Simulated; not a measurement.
# W, response to strain

The reference is W in the bcc (W type) structure (space group Im-3m, No. 229; relaxed with 0.1 eV smearing).

```
CELL_PARAMETERS angstrom
     -1.56765     1.56765     1.56765
      1.56765    -1.56765     1.56765
      1.56765     1.56765    -1.56765
ATOMIC_POSITIONS crystal
  W  0.00000 0.00000 0.00000
```

Cartesian axes are those of the cell as printed.

Strains are applied to the cell and any free atomic positions relax.

Computed with an electronic-structure code, LDA, PAW, cutoff 420 eV, no spin-orbit coupling.

Candidates:
(a) tensor shear ε_xy = +1.71 %
(b) tensor shear ε_xy = +1.14 %
(c) tensor shear ε_xy = +0.57 %
(d) tensor shear ε_xy = +0.29 %
(e) tensor shear ε_xy = +0.86 %

Notes on the quantities. energy relative to the base: free energy F.

Q: Order them by energy relative to the base, highest first.

A: (a) tensor shear ε_xy = +1.71 % (+8.5 meV/atom), (b) tensor shear ε_xy = +1.14 % (+3.8 meV/atom), (e) tensor shear ε_xy = +0.86 % (+2.1 meV/atom), (c) tensor shear ε_xy = +0.57 % (+0.9 meV/atom), (d) tensor shear ε_xy = +0.29 % (+0.2 meV/atom)

Whether these cells are dynamically stable was not tested. All final runs are without spin polarisation.
